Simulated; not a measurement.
A run: graphite in its ordinary AB (Bernal) stacking (two layers a cell, second shifted by [2/3, 1/3] in the cell below, start P6_3/mmc); PBE-D3(BJ), PAW, 420 eV (without spin-orbit coupling).

Input:

Input:
```yaml
crystal:
  lattice:
    - [2.4649988146, 0, 0]
    - [-1.2324994073, 2.1347515938, 0]
    - [0, 0, 6.7293101563]
  atoms:
    - { symbol: C, position: [0.3333333333, 0.6666666667, 0.25] }
    - { symbol: C, position: [0, 0, 0.25] }
    - { symbol: C, position: [0, 0, 0.75] }
    - { symbol: C, position: [0.6666666667, 0.3333333333, 0.75] }
basis: { ecutwfc: 420, ecutrho_ratio: 4, xc_grid: 2, fft_grid_basis: typed }
kpoints: { mp_grid: { grid: [15, 15, 5] } }
hamiltonian:
  xc: pbe
  dispersion: d3bj
  pseudopotentials: { kind: paw }
scf: { occupations: { method: fermi_dirac, width: 0.05 }, convergence: { dr2_threshold: 0.0000000004 } }
output: { forces: true, stress: true }
checkpoint: { write: state.ck, write_every: 1000 }
```

Output (explanatory and most iteration lines left out):

```
Pseudopotential: C, paw, valence charge 4
Crystal: 4 atoms, lattice volume = 35.411 Å³
Basis set: ecut = 420 eV, 665 PW (Γ), exchange–correlation on 36×36×90 points (8 copies of the dense FFT grid, shifted against one another)
Bands: 12, of which v1, the nominal top of the filled ones, is band 8 counted from 1 (7 counted from 0)
Symmetry: 24 space group operations
Space group: P63/mmc (ITA 194), of the structure as read, at distance tolerance 3.3e-5 Å
k-points: 81 of 1125
Functional: x = pbe(κ = 0.804, μ = 0.2195149727645171), c = pbe(β = 0.06672455060314922)
SCF iter   1: F=—  HF=-1004.337862 eV  |F-HF|=—  |Δ(HF+E_count)|=         —  Δρ=2.60e-3  dr2=1.97e-3  ethr=1.77e-3  ⟨swp⟩=5.9  Hψ=5378  notcnv=0
SCF iter   2: F=—  HF=-1004.338415 eV  |F-HF|=—  |Δ(HF+E_count)|=   5.53e-4  Δρ=1.56e-3  dr2=8.57e-4  ethr=1.23e-5  ⟨swp⟩=1.9  Hψ=1997  notcnv=0
SCF 1 converged in 6 iterations: F = -1004.338425 eV  dr2 = 3.26e-10
SCF converged after 6 iterations
Free energy (F): -1004.338425 eV
Internal energy: -1004.337143 eV  (E = F + TS)
E sigma→0 (E₀):  -1004.337784 eV
Entropy (-TS):   -0.001282 eV (-0.321 meV/atom)
Fermi energy:    6.944896 eV
--- Forces (eV/Å), atoms counted from 1 ---
  atom   1  C      0.00000000     0.00000000     0.00000000
  atom   2  C      0.00000000    -0.00000000     0.00000000
  atom   3  C      0.00000000     0.00000000     0.00000000
  atom   4  C      0.00000000    -0.00000000     0.00000000
--- Stress (GPa, compression-positive) ---
        0.002083      -0.000000       0.000000
        0.000000       0.002083       0.000000
        0.000000       0.000000       0.008807
  P = ⅓ Tr σ = 0.0043 GPa (0.043 kbar)
```

This is a single SCF at a geometry relaxed beforehand in P6_3/mmc. Relaxations can't break the symmetry they start with, and stability was not tested.
